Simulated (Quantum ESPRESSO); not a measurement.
# Parameter sweep on WS2 (P-3m1, 6 atoms in the cell)

```xyz
6
Lattice="3.1832 0.0000 0.0000 -1.5916 2.7567 0.0000 0.0000 0.0000 23.6688" Properties=species:S:1:pos:R:3 pbc="T T T"
W      0.0000     1.8378    15.0846
W      1.5916     0.9189     8.5842
S      0.0000     1.8378     7.0254
S      1.5916     0.9189    16.6434
S      1.5916     0.9189    13.5253
S      0.0000     1.8378    10.1435
```

Base run A: PBEsol, PseudoDojo standard norm-conserving (PBESOL) pseudopotentials (Quantum ESPRESSO), self-consistent single point.

Its settings: ecutwfc = 75 Ry; occupations = smearing; smearing = fermi-dirac; degauss = 0.00147 Ry; potentials = {W: W.upf, S: S.upf}; K_POINTS = automatic 6 6 1 0 0 0; conv_thr = 1e-09 Ry.

The starting cell comes from a database of computed structures (which also holds hypothetical and non-ambient phases and stackings), without a prior relaxation at this level. It holds a bilayer with a wide vacuum along c, not bulk WS2, so the pressure is averaged over the vacuum too: its size depends on the cell height, and only its trend at this fixed cell has meaning. Spin-orbit coupling is off.

A dash stands where there is no value to compare (another energy zero or no entropy term, no result, no spin, no clean gap, or a mesh too coarse for one). 

Runs:
- B: HUBBARD: default → ortho-atomic; U W-5d 1 eV [PBEsol+U]
- C: HUBBARD: default → ortho-atomic; U W-5d 2 eV [PBEsol+U]
- D: HUBBARD: default → ortho-atomic; U W-5d 3 eV [PBEsol+U]
- E: HUBBARD: default → ortho-atomic; U W-5d 4 eV [PBEsol+U]
- F: HUBBARD: default → ortho-atomic; U W-5d 5 eV [PBEsol+U]
- G: HUBBARD: default → ortho-atomic; U W-5d 6 eV [PBEsol+U]
- H: HUBBARD: default → ortho-atomic; U W-5d 7 eV [PBEsol+U]
- I: HUBBARD: default → ortho-atomic; U W-5d 8 eV [PBEsol+U]

```tsv
run	pressure (GPa)	largest force (eV/Å)	gap on the mesh (eV)	Hubbard energy (eV/atom)
A	-1.50	0.106	1.451	–
B	-1.48	0.101	1.436	0.414
C	-1.45	0.096	1.417	0.827
D	-1.41	0.091	1.395	1.240
E	-1.36	0.084	1.368	1.650
F	-1.30	0.076	1.331	2.059
G	-1.20	0.068	1.282	2.464
H	-1.06	0.058	1.119	2.862
I	-0.80	0.045	0.795	3.244
```

Run H against A: The pressure goes from -1.50 to -1.06 GPa, the largest force goes from 0.106 to 0.058 eV/Å and the gap on the mesh goes from 1.451 to 1.119 eV.

Run B against A: The pressure moves little (-1.50 to -1.48 GPa), the largest force goes from 0.106 to 0.101 eV/Å and the gap on the mesh goes from 1.451 to 1.436 eV.

Run E against A: The pressure goes from -1.50 to -1.36 GPa, the largest force goes from 0.106 to 0.084 eV/Å and the gap on the mesh goes from 1.451 to 1.368 eV.
